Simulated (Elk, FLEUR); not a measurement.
An Elk input for a self-consistent single point of SrMn2As2 (P-3m1, 5 atoms in the cell) (DFT, PBEsol, all-electron FP-LAPW, Elk's shipped species files, LAPW+lo basis):

```
tasks
  0

xctype
  22

spinpol
  .true.

reducebf
  0.5

rgkmax
  7.5

gmaxvr
  16.0

nxoapwlo
  1

nempty
  8

stype
  3

swidth
  0.00367493

scale
  1.889726125

avec
    3.9947837537    0.0000000572    0.0000000000
   -1.9973919263    3.4595841847    0.0000000000
    0.0000000000    0.0000000000    7.2044410000

sppath
  './'

atoms
  3   : nspecies
  'Sr.in'   : spfname
  1   : natoms; atposl, bfcmt below
  0.0000000000  0.0000000000  0.0000000000    0.0 0.0 0.0
  'Mn.in'   : spfname
  2   : natoms; atposl, bfcmt below
  0.6666666667  0.3333333333  0.3876800000    0.0 0.0 -2.0
  0.3333333333  0.6666666667  0.6123200000    0.0 0.0 -2.0
  'As.in'   : spfname
  2   : natoms; atposl, bfcmt below
  0.6666666667  0.3333333333  0.7179600000    0.0 0.0 0.0
  0.3333333333  0.6666666667  0.2820400000    0.0 0.0 0.0

ngridk
  5 5 3
```

### Question
Give the FLEUR input for the same structure, mesh, smearing and functional.

### Answer
This is the input that was run; spellings and numerical settings could be chosen otherwise.

Input of the input generator:

```
scf Sr(MnAs)2
&input film=f /
7.5490472216 0.0000001080 0.0000000000
-3.7745237043 6.5376666142 0.0000000000
0.0000000000 0.0000000000 13.6144203710
1.0
1.0 1.0 1.0

5
38 0.0000000000 0.0000000000 -0.0000000000 : 0.00
25 0.6666666667 0.3333333333 0.3876800000 : 4.00
25 0.3333333333 0.6666666667 0.6123200000 : 4.00
33 0.6666666667 0.3333333333 0.7179600000 : 0.00
33 0.3333333333 0.6666666667 0.2820400000 : 0.00

&comp jspins=2 /
&exco xctyp='PBEs' /
&kpt div1=5 div2=5 div3=3 /
&end /
```

```xml
<?xml version="1.0" encoding="UTF-8" standalone="no"?>
<fleurInput fleurInputVersion="0.39">
   <comment>
      scf Sr(MnAs)2                                                                                       
   </comment>
   <calculationSetup>
      <cutoffs Kmax="3.8" Gmax="15.2" GmaxXC="15.2" numbands="0"/>
      <scfLoop itmax="80" minDistance="0.00001" maxIterBroyd="99" imix="Anderson" alpha="0.05" precondParam="0.0" spinf="2.0"/>
      <coreElectrons ctail="T" frcor="F" kcrel="0" coretail_lmax="0"/>
      <xcFunctional name="PBEs" relativisticCorrections="F"/>
      <magnetism jspins="2"/>
      <soc l_soc="F" theta="0.0" phi="0.0" spav="F"/>
      <expertModes spex="0" secvar="F"/>
      <geometryOptimization l_f="T" forcealpha="1.0" forcemix="BFGS" epsdisp="0.00001" epsforce="0.00001"/>
      <ldaU l_linMix="F" mixParam="0.05" spinf="1.0"/>
   </calculationSetup>
   <cell>
      <bzIntegration valenceElectrons="70.0" mode="hist" fermiSmearingEnergy="0.00367493">
         <kPointListSelection listName="default-1"/>
         <!-- k-points included here -->
         <xi:include xmlns:xi="http://www.w3.org/2001/XInclude" href="kpts.xml"> </xi:include>
      </bzIntegration>
      <!-- symmetry operations included here -->
      <xi:include xmlns:xi="http://www.w3.org/2001/XInclude" href="sym.xml"> </xi:include>
      <bulkLattice scale="1.0">
         <bravaisMatrix>
            <row-1>    7.5490472216000004     0.0000001080000000     0.0000000000000000</row-1>
            <row-2>   -3.7745237042999999     6.5376666141999999     0.0000000000000000</row-2>
            <row-3>    0.0000000000000000     0.0000000000000000    13.6144203709999996</row-3>
         </bravaisMatrix>
      </bulkLattice>
   </cell>
   <atomSpecies>
      <species name="Strontium (Sr)" element="Sr" atomicNumber="38">
         <mtSphere radius="2.68" gridPoints="925" logIncrement="0.014"/>
         <atomicCutoffs lmax="10" lnonsphr="8"/>
         <electronConfig flipSpins="F">
            <coreConfig>(1s1/2) (2s1/2) (2p1/2) (2p3/2) (3s1/2) (3p1/2) (3p3/2) (3d3/2) (3d5/2)</coreConfig>
            <valenceConfig>(4s1/2) (4p1/2) (4p3/2) (5s1/2)</valenceConfig>
         </electronConfig>
         <energyParameters s="5" p="5" d="4" f="4"/>
         <lo type="SCLO" l="0" n="4" eDeriv="0"/>
         <lo type="SCLO" l="1" n="4" eDeriv="0"/>
      </species>
      <species name="Manganese 4.000" element="Mn" atomicNumber="25">
         <mtSphere radius="2.15" gridPoints="741" logIncrement="0.016"/>
         <atomicCutoffs lmax="8" lnonsphr="6"/>
         <electronConfig flipSpins="F">
            <coreConfig>(1s1/2) (2s1/2) (2p1/2) (2p3/2)</coreConfig>
            <valenceConfig>(3s1/2) (3p1/2) (3p3/2) (4s1/2) (3d3/2) (3d5/2)</valenceConfig>
            <stateOccupation state="(3d3/2)" spinUp="1.5" spinDown="0.5"/>
            <stateOccupation state="(3d5/2)" spinUp="3.0" spinDown="0.0"/>
         </electronConfig>
         <energyParameters s="4" p="4" d="3" f="4"/>
         <lo type="SCLO" l="0" n="3" eDeriv="0"/>
         <lo type="SCLO" l="1" n="3" eDeriv="0"/>
      </species>
      <species name="Arsenic (As)" element="As" atomicNumber="33">
         <mtSphere radius="2.15" gridPoints="741" logIncrement="0.017"/>
         <atomicCutoffs lmax="8" lnonsphr="6"/>
         <electronConfig flipSpins="F">
            <coreConfig>(1s1/2) (2s1/2) (2p1/2) (2p3/2) (3s1/2) (3p1/2) (3p3/2)</coreConfig>
            <valenceConfig>(4s1/2) (3d3/2) (3d5/2) (4p1/2) (4p3/2)</valenceConfig>
            <stateOccupation state="(4p1/2)" spinUp="0.5" spinDown="0.5"/>
            <stateOccupation state="(4p3/2)" spinUp="1" spinDown="1"/>
         </electronConfig>
         <energyParameters s="4" p="4" d="3" f="4"/>
      </species>
   </atomSpecies>
   <atomGroups>
      <atomGroup species="Strontium (Sr)">
         <relPos label="                   1">.0000000000 .0000000000 .0000000000</relPos>
         <force calculate="T" relaxXYZ="TTT"/>
      </atomGroup>
      <atomGroup species="Manganese 4.000">
         <relPos label="                   2">-1.000/3.000 1.000/3.000 .3876800000</relPos>
         <relPos label="                   3">1.000/3.000 -1.000/3.000 -.3876800000</relPos>
         <force calculate="T" relaxXYZ="TTT"/>
      </atomGroup>
      <atomGroup species="Arsenic (As)">
         <relPos label="                   4">-1.000/3.000 1.000/3.000 -.2820400000</relPos>
         <relPos label="                   5">1.000/3.000 -1.000/3.000 .2820400000</relPos>
         <force calculate="T" relaxXYZ="TTT"/>
      </atomGroup>
   </atomGroups>
   <output dos="F" band="F" slice="F">
      <checks vchk="F" cdinf="F"/>
      <bandDOS minEnergy="-.5*Htr" maxEnergy="0.5*Htr" sigma="0.015" storeEVData="T"/>
      <vacuumDOS vacdos="F" integ="F" star="F" nstars="0" locx1="0.0" locy1="0.0" locx2="0.0" locy2="0.0" nstm="0" tworkf="0.0"/>
      <unfoldingBand unfoldBand="F" supercellX="1" supercellY="1" supercellZ="1"/>
      <plotting iplot="0" polar="F">
         <plot TwoD="T" vec1="  1.0  0.0  0.0" vec2="  0.0  1.0  0.0" vec3="  0.0  0.0  1.0" zero="  0.0  0.0  0.0" file="plot"/>
      </plotting>
      <chargeDensitySlicing numkpt="0" minEigenval="0.0" maxEigenval="0.0" nnne="0" pallst="F"/>
      <specialOutput eonly="F"/>
      <magneticCircularDichroism mcd="F" energyLo="-10.0" energyUp="0.0"/>
   </output>
  <!-- We include the file relax.xml here to enable relaxations (see documentation) -->
  <xi:include xmlns:xi="http://www.w3.org/2001/XInclude" href="relax.xml"> <xi:fallback/> </xi:include>
</fleurInput>
```

Basis settings and potentials, where a program has them, do not carry over. This input uses DFT, PBEsol, all-electron FLAPW (FLEUR), scalar-relativistic valence.

The starting cell comes from a database of computed structures (which also holds hypothetical and non-ambient phases and stackings), without a prior relaxation at this level. For this run, on top of that: lattice scaled by 0.98.
